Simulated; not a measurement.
Results of LDA (plane waves, PAW) for HgF (I4/mmm, No. 139; cell taken from a computed entry).

Run with plane-wave cutoff 500 eV, 16×16×16 k mesh, gaussian smearing 0.02 eV, scalar-relativistic PAW data made under PBE.

Cell (relaxed at this level):

```
CELL_PARAMETERS angstrom
     -1.76824     1.76824     5.44279
      1.76824    -1.76824     5.44279
      1.76824     1.76824    -5.44279
ATOMIC_POSITIONS crystal
  Hg 0.88489 0.88489 0.00000
  Hg 0.11511 0.11511 0.00000
  F  0.68933 0.68933 0.00000
  F  0.31067 0.31067 0.00000
```

### Question
What does this level give for the band gap?

### Answer

- band gap = 1.31 eV (on the SCF k mesh)

Note: the relaxation could not lower the start's symmetry, so the cell can be a saddle point above a distorted one.

Spin–orbit coupling is not included.

Computed values are for the static lattice.
